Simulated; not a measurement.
A 73-atom cell of Hf interstitial in alpha quartz, charge 0, off equilibrium (a step of a relaxation). Level of theory: PBE, PAW (plane waves to 420 eV). 2×2×2 Γ-centred k-points, no spin polarisation. The relaxation began from the geometry relaxed at the charge before, with small random moves. Other starts of this defect can end lower.

```
73
Lattice="10.042 0.000 0.000 -5.021 8.697 0.000 0.000 0.000 11.019" Properties=species:S:1:pos:R:3 pbc="T T T"
Si    -1.243     2.151     1.772
Si     1.900    -0.152     4.076
Si     1.244     2.220    -0.127
O     -0.938     3.492     2.638
O      0.034     1.742     0.861
O      1.077     0.633     5.280
O      0.989     3.286     4.417
O      2.507     1.057     3.236
O      2.696     2.225     0.613
Si    -0.945     2.249     7.488
Si     2.322     0.008     9.055
Si     1.433     2.207     5.591
O     -1.125     3.371     8.641
O      0.544     2.546     6.916
O      1.337     1.144     9.679
O      0.898     3.725    10.352
O      3.410     0.653     8.031
O      2.951     2.388     6.028
Si    -3.822     6.425     1.977
Si     0.038     4.330     3.630
Si    -1.326     6.699     0.137
O     -4.025     7.491     3.221
O     -2.293     6.430     1.424
O     -0.904     5.193     4.639
O     -1.762     7.781     4.617
O      0.929     5.401     2.777
O      0.180     6.996     0.709
Si    -3.835     6.404     7.300
Si    -0.172     4.470     9.382
Si    -1.216     6.473     5.524
O     -3.652     7.619     8.339
O     -2.403     6.104     6.587
O     -1.222     5.378    10.227
O     -1.839     7.954    10.245
O      0.657     5.399     8.335
O      0.144     6.992     6.273
Si     3.873     1.065     0.978
Si     7.477     0.104     3.771
Si     6.402     2.239    -0.339
O      4.500     2.822     3.359
O      5.101     1.325    -0.069
O      6.516     1.242     4.505
O      6.178     3.860     5.077
O      8.546     0.882     2.810
O      7.429     2.357     0.931
Si     3.915     2.103     7.345
Si     7.832     0.109     8.957
Si     6.545     2.433     5.744
O      3.858     3.245     8.502
O      5.394     1.942     6.767
O      7.103     1.467     9.454
O      5.892     3.724    10.268
O      8.954     0.682     7.931
O      8.020     2.499     6.286
Si     1.259     6.688     1.863
Si     5.127     4.230     3.833
Si     3.820     6.675     0.031
O      1.218     8.055     2.869
O      2.726     6.510     1.235
O      3.962     5.280     4.382
O      3.146     7.774     4.727
O      5.885     4.960     2.595
O      5.269     6.854     0.739
Si     1.272     6.531     7.362
Si     4.817     4.358     9.232
Si     3.693     6.423     5.483
O      1.747     7.839     8.206
O      2.550     5.934     6.546
O      3.841     5.395    10.032
O      3.486     8.017    10.204
O      5.694     5.077     8.069
O      5.087     6.810     6.193
Hf     4.490     0.926     3.443
```

Which atoms (counted from 1) feel the largest forces, and how much energy is released by the end of this relaxation?


```
atom     Fx     Fy     Fz  size (eV/Å)
----  -----  -----  -----  -----------
O40    0.41   2.44   0.68         2.56
Si46  -1.76  -1.28   0.66         2.27
Si37  -0.41  -1.14   1.73         2.11
Si38  -0.19   1.04  -1.72         2.02
O18    1.64   0.42   0.82         1.88
Si12  -1.73   0.41  -0.58         1.87
```
Relaxation lowers the energy by 1.39 eV.
